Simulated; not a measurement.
# SrO: thickness series

The parent structure is SrO in the rock salt structure (space group Fm-3m, No. 225; a = 5.160 Å). Axes: x, y, z lie along the cube axes.

Free-standing slabs (2 atom(s) a layer) normal to the z axis with 15 Å of vacuum; in-plane cell held at bulk.

Level of theory: DFT with r2SCAN, PAW potentials and a 500 eV plane-wave cutoff, spin-orbit coupling left out, earlier PAW set.

Notes on the quantities. excess energy per area of both faces: slab less bulk energy over the cell's area: twice a surface energy; layer's space group: with vacuum.

| change | excess energy per area of both faces | band gap | thickness between the outermost nuclei | layer's space group |
|---|---|---|---|---|
| base | – | 3.80 eV | – | – |
| 1 layer | – | 2.23 eV | – | P4/mmm (No. 123) |
| 2 layers | 1.19 J/m² | 2.61 eV | 2.52 Å | P4/nmm (No. 129) |
| 3 layers | 1.27 J/m² | 2.86 eV | 5.10 Å | P4/mmm (No. 123) |
| 4 layers | 1.24 J/m² | 2.90 eV | 7.68 Å | P4/nmm (No. 129) |
| 5 layers | 1.25 J/m² | ___ | 10.26 Å | P4/mmm (No. 123) |
| 6 layers | 1.25 J/m² | 2.96 eV | 12.84 Å | P4/nmm (No. 129) |
| 7 layers | 1.25 J/m² | 2.97 eV | 15.42 Å | P4/mmm (No. 123) |

Question: Fill in the withheld entries from the trend.

Answer: 
- 5 layers, band gap: 2.95 eV

Slab and bulk use different k-meshes, which limits the precision of the excess energy. No phonon test of stability was made.
